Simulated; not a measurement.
```
CELL_PARAMETERS angstrom
      3.02710     5.24121    -0.01157
      3.02545    -5.24025     0.00008
     -1.50177    -0.86696    -6.01366
ATOMIC_POSITIONS crystal
  Ga 0.50000 0.25000 0.50000
  Ga 0.50000 0.75000 0.50000
  Ga 0.00000 0.25000 0.50000
  Ga 0.00000 0.75000 0.50000
  Cu 0.00000 0.50000 0.00000
  Cu 0.00000 0.00000 0.00000
  Ag 0.50000 0.50000 0.00000
  Ag 0.50000 0.00000 0.00000
  O  0.10357 0.05178 0.31748
  O  0.10357 0.55178 0.31748
  O  0.61926 0.05963 0.34426
  O  0.61926 0.55963 0.34426
  O  0.89643 0.44822 0.68252
  O  0.89643 0.94822 0.68252
  O  0.38074 0.44037 0.65574
  O  0.38074 0.94037 0.65574
```

Methods: PBE (plane waves to 420 eV, PAW); HSE06 (plane waves to 420 eV, PAW). Geometries and values that name no level are of the first. No spin–orbit coupling; PBE gaps are too small against experiment. Its k-point mesh 5×4×4, Fermi–Dirac width 0.01 eV. HSE06 ran on meshes of its own (3×3×3); its edges and gaps are taken over the mesh and over extra points off it, mostly where PBE has its edges.

Task: Give the composition and order of this alloy cell, and its volume, bond lengths and gap.

Result: A 16-atom cell of (Cu,Ag)GaO2 started in the delafossite structure, site fractions Cu 0.500, Ag 0.500, short-range order -0.33 in the first shell of the mixed sites (0 is random, a negative value favours unlike neighbours), space group P2/m at the end, an ordered arrangement that its symmetry holds.
- volume per atom = 11.93 Å³
- Ga–O bonds = 2.023 Å on average, from 1.966 to 2.078 (24)
- Cu–O bonds = 1.910 Å on average, from 1.910 to 1.910 (4)
- Ag–O bonds = 2.072 Å on average, from 2.072 to 2.072 (4)
- PBE gap over the mesh and listed points off it = 0.50 eV
- HSE06 gap (3×3×3 mesh) = 1.85 eV
